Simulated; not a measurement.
Formation energy of the localised charge states of Ti_B+V_N in zinc-blende BN (start: the B site; N 1.57 Å away; 64-site cell, 2×2×2 shifted sampling) against the Fermi level, B-rich (Δμ(B) = 0.00 eV, Δμ(N) = -2.35 eV, Δμ(Ti) = -3.20 eV, bounded by TiB2 (P6/mmm); only phases computed here count, gases as isolated molecules at 0 K). These are PBE, PAW (plane waves to 420 eV) values and carry that method's errors.

Charges with a result: +2, +1, 0, −1. Others weren't obtained, and one of them could lie lower, also by skipping a charge.

Set-up: 64-site cell; 2×2×2 shifted k-points; host gap 4.46 eV; charged states image-corrected; no Hubbard U; corrections reach 1.7 eV, so highly charged states may be off by several tenths; flagged in the runs: a strain field that reaches the edge of the cell.

| E_F − E_VBM (eV) | q = +2 | q = +1 | q = 0 | q = −1 |
|---|---|---|---|---|
| 0.00 | 6.57 | 7.55 | 9.59 | 12.79 |
| 0.56 | 7.68 | 8.11 | 9.59 | 12.23 |
| 1.12 | 8.80 | 8.67 | 9.59 | 11.67 |
| 1.67 | 9.91 | 9.23 | 9.59 | 11.11 |
| 2.23 | 11.03 | 9.79 | 9.59 | 10.56 |
| 2.79 | 12.15 | 10.34 | 9.59 | 10.00 |
| 3.35 | 13.26 | 10.90 | 9.59 | 9.44 |
| 3.90 | 14.38 | 11.46 | 9.59 | 8.88 |
| 4.46 | 15.49 | 12.02 | 9.59 | 8.32 |

Crossings of the lowest lines: (+2/+1) at 0.99 eV; (+1/0) at 2.04 eV; (0/−1) at 3.20 eV.
